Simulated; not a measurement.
By PBEsol, the system below comes out a metal.

Data:

```
Nb
1.0
    3.31763     0.00000     0.00000
    0.00000     3.31763     0.00000
    1.65881    -1.65881     1.65881
Nb
1
Direct
  0.00000   0.00000   0.00000
```

Space group of this cell: Im-3m, bcc (W type). The cell is taken as given; by PBEsol its mean pressure is -7.0 GPa.

Method: PBEsol (plane waves, PAW).

Varied: the period of the mesh across the current. Costs are rough processor-time ratios of whole runs on one shared host; the tightest setting serves as the reference and is not exact either. The current runs along the normal of (001).

| setting | rough cost against the tightest | ballistic conductance per area (both spins) (× 10¹⁵ S/m²) |
|---|---|---|
| 8×8 | about 1/10 | 1.87 |
| 14×14 | about 1/9 | 1.98 |
| 20×20 | about 1/6 | 1.90 |
| 34×34 | about 1/3 | 1.91 |
| 62×62 | 1 | 1.91 |

Task: Which is the loosest setting from which on the ballistic conductance per area (both spins) stays within 0.19 × 10¹⁵ S/m² of the tightest one?

Result: 8×8; its cost against the tightest setting's is about 1/10. Every setting of the series meets this tolerance; the loosest misses by 0.040 × 10¹⁵ S/m².
